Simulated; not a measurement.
Starting structure for CO on the 1x1 (100) surface of rock-salt TiC (cut with top plane C + Ti), one in a 2x1 cell, started at the site 'top C'.

Host crystal: rock-salt TiC, a metal or without a clear band gap (PBE).

```
CELL_PARAMETERS angstrom
      6.12783     0.00000     0.00000
      0.00000     3.06391     0.00000
      0.00000     0.00000    25.50000
ATOMIC_POSITIONS crystal
  C  0.00000 0.00000 0.37102
  C  0.50000 0.00000 0.37102
  Ti 0.25000 0.50000 0.37574
  Ti 0.75000 0.50000 0.37574
  C  0.25000 0.50000 0.45751
  C  0.75000 0.50000 0.45751
  Ti 0.00000 0.00000 0.45820
  Ti 0.50000 0.00000 0.45820
  C  0.00000 0.00000 0.54249
  C  0.50000 0.00000 0.54249
  Ti 0.25000 0.50000 0.54180
  Ti 0.75000 0.50000 0.54180
  C  0.25000 0.50000 0.62898
  C  0.75000 0.50000 0.62898
  Ti 0.00000 0.00000 0.62426
  Ti 0.50000 0.00000 0.62426
  C  0.25000 0.50000 0.70271
  O  0.25000 0.50000 0.74781
```

These are PBE (plane waves to 420 eV, PAW) values and carry that method's errors.

Set-up: 18 atoms, 6.6 Å thick at the start under the adsorbate (thin: gaps and levels are the slab's own); mesh 5x10x1; 0.1 eV smearing; dipole correction on; 8 atoms held, the rest relaxed; symmetry of the start imposed; no spin, no spin-orbit, no U, no dispersion correction. Held atoms (counted from 1): 1, 2, 3, 4, 5, 6, 7, 8.

Question: Which atoms move most when this structure relaxes, how far, and what energy is gained?

Answer: the energy falls by 2.65 eV. At the end it is bonded to C. In PBE it is, or lies within 0.03 eV of, the lowest of the starts that converged. Moves over a fifth of the largest (Å, atoms counted from 1):

```
atom     Δx    Δy     Δz
----  -----  ----  -----
C17    0.00  0.00  -0.32
O18    0.00  0.00  -0.29
C13    0.00  0.00   0.23
Ti15  -0.11  0.00  -0.04
Ti16   0.11  0.00  -0.04
```

Path of the relaxation:

| step | E − E_final (eV) | largest force component (eV/Å) |
|---|---|---|
| 1 | 2.655 | 4.237 |
| 2 | 1.603 | 6.486 |
| 3 | 0.492 | 5.150 |
| 5 | 0.053 | 2.169 |
| 6 | 0.051 | 0.787 |
| 7 | 0.012 | 0.326 |
| 8 | 0.000 | 0.035 |
| 9 | 0.000 | 0.006 |
